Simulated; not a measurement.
A self-consistent single point of CdHgSe2 (R3m, 4 atoms in the cell) with the unnamed code.

Method: PBEsol, PAW files made with PBE (plane waves; the unnamed code).

```
CELL_PARAMETERS angstrom
      2.20311     1.27197     7.18780
     -2.20311     1.27197     7.18780
      0.00000    -2.54393     7.18780
ATOMIC_POSITIONS crystal
  Cd 0.50033 0.50033 0.50033
  Hg 0.99985 0.99985 0.99985
  Se 0.87420 0.87420 0.87420
  Se 0.37560 0.37560 0.37560
```

Reference input (self-consistent single point, DFT, LDA (PW92), plane waves, PAW files made with PBE): basis.ecutwfc = 30.9 Ry; kpoints.mp_grid.grid = 6 6 6; hamiltonian.xc = lda; hamiltonian.pseudopotentials = {kind: paw} (an earlier, softer set of the program's PAW files); scf.occupations.method = fermi_dirac; scf.occupations.width = 0.0073 Ry. This run's input differs from it in these lines:

Unnamed-code input:
```diff
@@ -16,3 +16,3 @@
 hamiltonian:
-  xc: lda
+  xc: pbesol
   pseudopotentials: { paw: { folder: ./paw }, kind: paw }
```

Output, abridged:

```
SCF iter   1: F=—  HF=-32705.168336 eV  |F-HF|=—  |Δ(HF+E_count)|=         —  Δρ=4.40e-2  dr2=3.34e0  ethr=3.10e-3  ⟨swp⟩=7.2  Hψ=5300  notcnv=0  defer=10
all-band conjugate gradients solve this SCF's bands
preconditioner: auto → Resta (q_TF=auto, 2.503 Å⁻¹)
SCF iter   2: F=—  HF=-32704.151717 eV  |F-HF|=—  |Δ(HF+E_count)|=    1.02e0  Δρ=1.65e-2  dr2=3.78e-1  ethr=3.10e-3  ⟨swp⟩=3.0  Hψ=2559  notcnv=0  defer=49
   [... lines left out ...]
SCF iter   6: F=—  HF=-32704.005652 eV  |F-HF|=—  |Δ(HF+E_count)|=   4.58e-5  Δρ=1.92e-4  dr2=7.53e-5  ethr=5.71e-7  ⟨swp⟩=2.0  Hψ=2251  notcnv=0  defer=54
SCF iter   7: F=—  HF=-32704.005703 eV  |F-HF|=—  |Δ(HF+E_count)|=   5.14e-5  Δρ=5.61e-5  dr2=6.93e-6  ethr=1.05e-7  ⟨swp⟩=2.0  Hψ=1941  notcnv=0  defer=54
SCF iter   8: F=—  HF=-32704.005714 eV  |F-HF|=—  |Δ(HF+E_count)|=   1.10e-5  Δρ=2.32e-5  dr2=9.12e-7  ethr=9.63e-9  ⟨swp⟩=2.0  Hψ=2134  notcnv=0  defer=54
SCF iter   9: F=-32704.005715 eV  HF=-32704.005715 eV  |F-HF|=6.47e-8  |Δ(HF+E_count)|=   5.63e-7  Δρ=7.71e-6  dr2=9.97e-8  ethr=1.39e-10  ⟨swp⟩=10.2  Hψ=7729  notcnv=0
SCF 1 converged in 9 iterations: F = -32704.005715 eV  dr2 = 9.97e-8
Free energy (F): -32704.005715 eV
Internal energy: -32704.000834 eV  (E = F + TS)
E sigma→0 (E₀):  -32704.003275 eV
Entropy (-TS):   -0.004881 eV (-1.220 meV/atom)
Fermi energy:    7.023946 eV
--- Forces (eV/Å), atoms counted from 1 ---
  atom   1  Cd     0.00000000     0.00000000     0.00890164
  atom   2  Hg     0.00000000    -0.00000000    -0.00498218
  atom   3  Se     0.00000000     0.00000000     0.01251038
  atom   4  Se     0.00000000    -0.00000000    -0.01637292
--- Stress (GPa, compression-positive) ---
       -2.601357       0.000000       0.000000
        0.000000      -2.601357      -0.000000
        0.000000      -0.000000      -2.676738
  P = ⅓ Tr σ = -2.6265 GPa (-26.265 kbar)
  The stress holds the Pulay correction. Without it, at fixed plane waves, as pw.x and ABINIT print it: P = -2.6464 GPa
```

The run converged in 9 iterations. Against the reference run the pressure goes from -4.33 to -2.63 GPa and the largest force goes from 0.012 to 0.016 eV/Å.

The starting cell comes from a database of computed structures (which also holds hypothetical and non-ambient phases and stackings), without a prior relaxation at this level. Its lattice was rescaled by a random factor within 2.5 % of one. The unnamed code's pressure includes its estimate of the finite-basis (Pulay) stress. The run gives no clean gap (levels at the Fermi energy touch, overlap or are partly filled at this smearing), which alone does not show that the compound is a metal.
